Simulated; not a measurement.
Starting geometry of a relaxation of a model of amorphous Ge$_{54}$Se$_{108}$, as a machine-learned potential (CHGNet) left it. It is a model cell: composition and starting density were chosen by hand, and all elements were melted together.

```yaml
crystal:
  lattice:
    - [16.85085, 0.00000, 0.00000]
    - [0.00000, 16.85085, 0.00000]
    - [0.00000, 0.00000, 16.85085]
  atoms:
    - { symbol: Ge, position: [0.40628, 0.92006, 0.96945] }
    - { symbol: Ge, position: [0.79852, 0.05934, 0.59818] }
    - { symbol: Ge, position: [0.81386, 0.28921, 0.95560] }
    - { symbol: Ge, position: [0.59651, 0.84006, 0.93803] }
    - { symbol: Ge, position: [0.07439, 0.49927, 0.46612] }
    - { symbol: Ge, position: [0.68810, 0.11858, 0.97946] }
    - { symbol: Ge, position: [0.21160, 0.92094, 0.46668] }
    - { symbol: Ge, position: [0.16762, 0.57213, 0.06074] }
    - { symbol: Ge, position: [0.19900, 0.66767, 0.78390] }
    - { symbol: Ge, position: [0.39308, 0.30436, 0.62280] }
    - { symbol: Ge, position: [0.77521, 0.88441, 0.64475] }
    - { symbol: Ge, position: [0.91356, 0.14211, 0.23353] }
    - { symbol: Ge, position: [0.23310, 0.95605, 0.07917] }
    - { symbol: Ge, position: [0.01736, 0.51795, 0.84959] }
    - { symbol: Ge, position: [0.73208, 0.64692, 0.98771] }
    - { symbol: Ge, position: [0.81929, 0.71163, 0.34927] }
    - { symbol: Ge, position: [0.70835, 0.52615, 0.22907] }
    - { symbol: Ge, position: [0.81805, 0.41377, 0.77102] }
    - { symbol: Ge, position: [0.11653, 0.50935, 0.63948] }
    - { symbol: Ge, position: [0.48163, 0.64197, 0.60314] }
    - { symbol: Ge, position: [0.35400, 0.47955, 0.96524] }
    - { symbol: Ge, position: [0.85687, 0.18925, 0.41828] }
    - { symbol: Ge, position: [0.97899, 0.75584, 0.21253] }
    - { symbol: Ge, position: [0.64344, 0.73806, 0.29837] }
    - { symbol: Ge, position: [0.56061, 0.33392, 0.23710] }
    - { symbol: Ge, position: [0.34238, 0.28534, 0.82708] }
    - { symbol: Ge, position: [0.41805, 0.72179, 0.25605] }
    - { symbol: Ge, position: [0.76951, 0.39905, 0.59554] }
    - { symbol: Ge, position: [0.36445, 0.09050, 0.55185] }
    - { symbol: Ge, position: [0.97985, 0.58100, 0.33186] }
    - { symbol: Ge, position: [0.52693, 0.09376, 0.46815] }
    - { symbol: Ge, position: [0.54132, 0.42469, 0.60486] }
    - { symbol: Ge, position: [0.24867, 0.25792, 0.23601] }
    - { symbol: Ge, position: [0.08748, 0.77709, 0.48294] }
    - { symbol: Ge, position: [0.95604, 0.90519, 0.62792] }
    - { symbol: Ge, position: [0.07736, 0.14810, 0.35348] }
    - { symbol: Ge, position: [0.99803, 0.08478, 0.70563] }
    - { symbol: Ge, position: [0.35565, 0.88448, 0.65927] }
    - { symbol: Ge, position: [0.54072, 0.92891, 0.31145] }
    - { symbol: Ge, position: [0.45064, 0.29948, 0.39772] }
    - { symbol: Ge, position: [0.43385, 0.54193, 0.75269] }
    - { symbol: Ge, position: [0.07385, 0.14891, 0.85097] }
    - { symbol: Ge, position: [0.40608, 0.81045, 0.48360] }
    - { symbol: Ge, position: [0.43404, 0.89946, 0.11476] }
    - { symbol: Ge, position: [0.74004, 0.73719, 0.79053] }
    - { symbol: Ge, position: [0.04242, 0.71149, 0.70064] }
    - { symbol: Ge, position: [0.48337, 0.19851, 0.91274] }
    - { symbol: Ge, position: [0.76012, 0.38060, 0.32432] }
    - { symbol: Ge, position: [0.42596, 0.26985, 0.12143] }
    - { symbol: Ge, position: [0.75352, 0.95690, 0.04275] }
    - { symbol: Ge, position: [0.27564, 0.57580, 0.20802] }
    - { symbol: Ge, position: [0.14652, 0.75315, 0.08785] }
    - { symbol: Ge, position: [0.79738, 0.47551, 0.99633] }
    - { symbol: Ge, position: [0.00454, 0.13068, 0.04737] }
    - { symbol: Se, position: [0.05026, 0.25330, 0.11723] }
    - { symbol: Se, position: [0.14863, 0.49655, 0.77691] }
    - { symbol: Se, position: [0.64462, 0.03679, 0.08982] }
    - { symbol: Se, position: [0.01743, 0.05028, 0.26987] }
    - { symbol: Se, position: [0.15538, 0.65047, 0.62889] }
    - { symbol: Se, position: [0.13900, 0.87354, 0.01207] }
    - { symbol: Se, position: [0.36148, 0.45877, 0.20429] }
    - { symbol: Se, position: [0.20966, 0.45884, 0.98844] }
    - { symbol: Se, position: [0.85772, 0.92854, 0.14199] }
    - { symbol: Se, position: [0.71061, 0.81934, 0.02203] }
    - { symbol: Se, position: [0.74402, 0.74620, 0.64676] }
    - { symbol: Se, position: [0.95898, 0.61545, 0.19560] }
    - { symbol: Se, position: [0.65637, 0.85145, 0.81004] }
    - { symbol: Se, position: [0.75564, 0.67762, 0.22151] }
    - { symbol: Se, position: [0.68972, 0.27684, 0.25547] }
    - { symbol: Se, position: [0.26286, 0.78511, 0.48644] }
    - { symbol: Se, position: [0.49415, 0.08978, 0.61070] }
    - { symbol: Se, position: [0.95650, 0.19185, 0.92075] }
    - { symbol: Se, position: [0.28984, 0.12049, 0.22519] }
    - { symbol: Se, position: [0.50684, 0.73108, 0.98107] }
    - { symbol: Se, position: [0.61078, 0.98716, 0.42158] }
    - { symbol: Se, position: [0.87708, 0.90397, 0.74621] }
    - { symbol: Se, position: [0.47879, 0.00324, 0.20503] }
    - { symbol: Se, position: [0.31174, 0.64724, 0.32327] }
    - { symbol: Se, position: [0.31829, 0.37169, 0.30828] }
    - { symbol: Se, position: [0.75392, 0.16541, 0.51719] }
    - { symbol: Se, position: [0.44959, 0.34199, 0.91125] }
    - { symbol: Se, position: [0.98785, 0.15911, 0.46683] }
    - { symbol: Se, position: [0.19378, 0.09070, 0.41986] }
    - { symbol: Se, position: [0.27785, 0.67015, 0.08606] }
    - { symbol: Se, position: [0.37722, 0.93538, 0.79573] }
    - { symbol: Se, position: [0.52165, 0.27738, 0.66883] }
    - { symbol: Se, position: [0.18028, 0.06969, 0.15010] }
    - { symbol: Se, position: [0.47297, 0.21708, 0.24990] }
    - { symbol: Se, position: [0.87008, 0.59541, 0.97902] }
    - { symbol: Se, position: [0.53501, 0.96940, 0.93339] }
    - { symbol: Se, position: [0.26345, 0.98385, 0.59616] }
    - { symbol: Se, position: [0.33102, 0.57356, 0.85653] }
    - { symbol: Se, position: [0.51544, 0.42026, 0.33898] }
    - { symbol: Se, position: [0.93138, 0.63289, 0.75521] }
    - { symbol: Se, position: [0.87366, 0.60487, 0.42403] }
    - { symbol: Se, position: [0.11084, 0.78775, 0.79536] }
    - { symbol: Se, position: [0.41605, 0.85528, 0.34380] }
    - { symbol: Se, position: [0.86972, 0.11490, 0.10057] }
    - { symbol: Se, position: [0.34902, 0.82302, 0.87835] }
    - { symbol: Se, position: [0.24275, 0.97899, 0.34095] }
    - { symbol: Se, position: [0.29364, 0.20886, 0.58072] }
    - { symbol: Se, position: [0.04183, 0.01309, 0.82399] }
    - { symbol: Se, position: [0.70468, 0.75271, 0.42611] }
    - { symbol: Se, position: [0.68269, 0.99039, 0.65183] }
    - { symbol: Se, position: [0.92328, 0.81634, 0.09301] }
    - { symbol: Se, position: [0.88315, 0.37807, 0.05277] }
    - { symbol: Se, position: [0.39258, 0.15319, 0.80984] }
    - { symbol: Se, position: [0.87827, 0.73736, 0.83603] }
    - { symbol: Se, position: [0.06680, 0.91129, 0.43893] }
    - { symbol: Se, position: [0.00700, 0.38705, 0.91117] }
    - { symbol: Se, position: [0.31799, 0.37680, 0.72068] }
    - { symbol: Se, position: [0.30830, 0.02359, 0.97659] }
    - { symbol: Se, position: [0.53980, 0.64339, 0.28426] }
    - { symbol: Se, position: [0.51443, 0.65128, 0.80359] }
    - { symbol: Se, position: [0.10309, 0.62614, 0.39780] }
    - { symbol: Se, position: [0.36075, 0.56950, 0.63298] }
    - { symbol: Se, position: [0.87469, 0.30515, 0.61593] }
    - { symbol: Se, position: [0.31432, 0.75650, 0.68760] }
    - { symbol: Se, position: [0.64638, 0.86719, 0.23911] }
    - { symbol: Se, position: [0.96804, 0.76290, 0.58446] }
    - { symbol: Se, position: [0.78056, 0.51582, 0.67655] }
    - { symbol: Se, position: [0.67800, 0.52574, 0.06025] }
    - { symbol: Se, position: [0.91151, 0.81626, 0.32280] }
    - { symbol: Se, position: [0.07945, 0.20274, 0.71848] }
    - { symbol: Se, position: [0.52180, 0.37657, 0.10581] }
    - { symbol: Se, position: [0.65054, 0.36142, 0.53016] }
    - { symbol: Se, position: [0.39681, 0.07912, 0.41187] }
    - { symbol: Se, position: [0.01274, 0.44043, 0.35289] }
    - { symbol: Se, position: [0.96415, 0.37806, 0.77508] }
    - { symbol: Se, position: [0.79062, 0.03238, 0.92726] }
    - { symbol: Se, position: [0.14591, 0.52091, 0.19293] }
    - { symbol: Se, position: [0.80398, 0.10559, 0.31598] }
    - { symbol: Se, position: [0.07075, 0.66175, 0.00761] }
    - { symbol: Se, position: [0.95307, 0.27942, 0.21574] }
    - { symbol: Se, position: [0.83068, 0.45132, 0.21887] }
    - { symbol: Se, position: [0.12476, 0.27809, 0.30415] }
    - { symbol: Se, position: [0.51045, 0.74628, 0.70022] }
    - { symbol: Se, position: [0.69300, 0.61726, 0.85044] }
    - { symbol: Se, position: [0.86282, 0.33346, 0.41293] }
    - { symbol: Se, position: [0.46714, 0.68408, 0.46764] }
    - { symbol: Se, position: [0.05588, 0.00258, 0.60345] }
    - { symbol: Se, position: [0.42111, 0.40769, 0.52183] }
    - { symbol: Se, position: [0.11987, 0.77359, 0.22540] }
    - { symbol: Se, position: [0.18869, 0.16316, 0.93743] }
    - { symbol: Se, position: [0.85508, 0.93946, 0.52420] }
    - { symbol: Se, position: [0.69114, 0.49744, 0.37156] }
    - { symbol: Se, position: [0.85936, 0.11348, 0.71566] }
    - { symbol: Se, position: [0.30433, 0.86664, 0.16561] }
    - { symbol: Se, position: [0.47207, 0.89678, 0.57440] }
    - { symbol: Se, position: [0.76097, 0.29243, 0.71197] }
    - { symbol: Se, position: [0.98796, 0.51139, 0.58164] }
    - { symbol: Se, position: [0.45339, 0.15349, 0.04312] }
    - { symbol: Se, position: [0.18883, 0.44563, 0.53099] }
    - { symbol: Se, position: [0.61104, 0.15719, 0.86433] }
    - { symbol: Se, position: [0.72852, 0.40293, 0.88735] }
    - { symbol: Se, position: [0.28436, 0.29908, 0.10413] }
    - { symbol: Se, position: [0.52895, 0.43396, 0.75388] }
    - { symbol: Se, position: [0.70855, 0.24381, 0.04266] }
    - { symbol: Se, position: [0.21187, 0.29239, 0.89002] }
    - { symbol: Se, position: [0.51169, 0.77008, 0.11565] }
    - { symbol: Se, position: [0.59380, 0.55780, 0.58893] }
    - { symbol: Se, position: [0.57241, 0.22374, 0.43763] }
```

The numbers are results of PBE, scalar-relativistic without spin-orbit coupling, PAW (unnamed code default set, large-core Se) (plane waves to 420 eV), not measurements. Sampling: the zone centre alone; Fermi-Dirac width 0.05 eV; no spin polarisation. The cell may change its shape at fixed volume.

Cut-offs for bonds: Ge-Ge 2.85 Å, Ge-Se 2.88 Å, Se-Se 2.76 Å.

**Question.** What does the relaxation do?

**Answer.** The energy falls by 73 meV/atom in 51 steps, and the largest force component goes from 1.07 to 0.024 eV/Å. The calculation finished and met its thresholds. Stress components of up to 1.2 GPa stay. Mean coordination at one set of cut-offs (metal atoms count anions alone where O, N, F or Cl are present): Ge 3.80 to 3.81, Se 2.10 to 2.13. A later run seeded with moments lost them.

**Question.** Which 6 atoms move most, and how (Å, apart from the cell's own change and a common shift)?

**Answer.** 
```json
[
 {"atom": "Se129", "dx": "-0.17", "dy": "2.31", "dz": "0.12"},
 {"atom": "Ge14", "dx": "1.90", "dy": "0.06", "dz": "0.20"},
 {"atom": "Se126", "dx": "-0.12", "dy": "-0.41", "dz": "1.67"},
 {"atom": "Ge9", "dx": "0.43", "dy": "1.58", "dz": "0.28"},
 {"atom": "Se150", "dx": "1.50", "dy": "0.42", "dz": "0.22"},
 {"atom": "Se84", "dx": "0.65", "dy": "-1.33", "dz": "0.08"}
]
```
